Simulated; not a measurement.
Levels about the gap of amorphous Al28O43Mg (72 atoms in a cell of 787 Å³, 3.10 g/cm³; zone centre alone, so wide bands show as single levels with stretches between that a denser mesh fills), at the geometry that PBE relaxed, where it gives 0.3 GPa on a denser mesh. The participation number counts the atoms over which a state spreads; weights are charges in smoothed Voronoi cells. The levels come from a single point, so bond lengths are those of that geometry. Method of the levels: PBE, scalar-relativistic without spin-orbit coupling. Sampling: the zone centre alone; Fermi-Dirac width 0.02 eV; no spin polarisation. At PBE the levels at the filled edge of the gap are localised (band-tail or defect states), and the nearest spread-out levels lie 3.9 eV apart at the zone centre.

The cell was made by melting and quenching with the CHGNet potential and then relaxed with DFT. O atoms were pushed apart under 1.9 Å during the dynamics, to hinder bonds among them. The hot cell started wider than the set density and was brought back towards it in steps. It is the lowest in DFT energy of 2 quenches. It is a model cell: composition and starting density were chosen by hand, and all elements were melted together. No dispersion term was used. Its density started from a set value of 3.10 and ended at 3.10 g/cm³. The simulated quench (nominally 280 K/ps over its main leg) is rapid and tends to freeze in more defects than a deposited or slowly cooled glass has. One small periodic cell is one sample of the glass; other quenches scatter about these values. The volume was held where the preparation left it, at a PBE pressure of 0.3 GPa. Stress components on the final sampling reach 2.8 GPa. Cycles of charging lowered its energy after that relaxation.

| E - E(highest filled), eV | filling | participation number | largest on | weight O | weight Al | weight Mg |
|---|---|---|---|---|---|---|
| -0.61 | filled | 11.5 | O, 2 neighbours | 0.95 | 0.05 | 0.00 |
| -0.52 | filled | 8.8 | O, 3 neighbours | 0.95 | 0.05 | 0.00 |
| -0.45 | filled | 9.5 | O, 3 neighbours | 0.95 | 0.05 | 0.00 |
| -0.35 | filled | 8.9 | O, 4 neighbours | 0.94 | 0.05 | 0.01 |
| -0.26 | filled | 2.9 | O, 2 neighbours | 0.94 | 0.05 | 0.00 |
| -0.15 | filled | 7.5 | O, 2 neighbours | 0.95 | 0.05 | 0.00 |
| 0.00 | filled | 2.9 | O, 2 neighbours | 0.95 | 0.05 | 0.00 |
| 3.21 | empty | 63.2 | Al, 4 neighbours | 0.57 | 0.41 | 0.02 |
| 5.19 | empty | 21.9 | Al, 4 neighbours | 0.54 | 0.45 | 0.00 |
| 5.51 | empty | 19.3 | Al, 4 neighbours | 0.57 | 0.39 | 0.04 |
| 5.59 | empty | 30.2 | Al, 4 neighbours | 0.60 | 0.39 | 0.01 |
| 5.64 | empty | 29.9 | Al, 4 neighbours | 0.56 | 0.42 | 0.02 |
| 5.83 | empty | 42.1 | Al, 4 neighbours | 0.58 | 0.42 | 0.00 |
| 5.95 | empty | 47.9 | Al, 4 neighbours | 0.59 | 0.39 | 0.02 |

Most localised among these is the filled level at +0.00 eV, on a O atom, which has 2 neighbours (Al 1.73 Å, Al 1.74 Å).
